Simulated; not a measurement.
Amorphous B30O45, 75 atoms at 1.91 g/cm³, one PBE-relaxed geometry, zone centre. Methods: PBE, scalar-relativistic without spin-orbit coupling; r2SCAN, scalar-relativistic without spin-orbit coupling. Plane waves to 420 eV (r2SCAN 500 eV). At PBE the levels at the filled edge of the gap are localised (band-tail or defect states), and the nearest spread-out levels lie 6.3 eV apart at the zone centre. All rungs ran without spin polarisation.

A CHGNet melt-quench gave the starting glass, which DFT then relaxed. O atoms were pushed apart under 1.9 Å during the dynamics, to hinder bonds among them. The hot cell started wider than the set density and was brought back towards it in steps. It is the lowest in DFT energy of 2 quenches. It is a model cell: composition and starting density were chosen by hand, and all elements were melted together. No dispersion term was used. Its density started from a set value of 1.91 and ended at 1.91 g/cm³. The simulated quench (nominally 130 K/ps over its main leg) is rapid and tends to freeze in more defects than a deposited or slowly cooled glass has. One small periodic cell is one sample of the glass; other quenches scatter about these values. The volume was held where the preparation left it, at a PBE pressure of 1.8 GPa. Stress components on the final sampling reach 2.2 GPa.

The relaxation ran on the zone centre alone. At PBE the level gap is 5.88 eV on a 2×2×2 Γ-centred mesh, and the spacing at the zone centre alone 5.96 eV.

Problem. What zone-centre spacing does r2SCAN give, roughly?

Solution. 6.58 eV (+0.62 eV against PBE).

The highest filled and the lowest empty state spread over these numbers of atoms (participation numbers): PBE: 8.3 and 34.0; r2SCAN: 8.8 and 66.9.
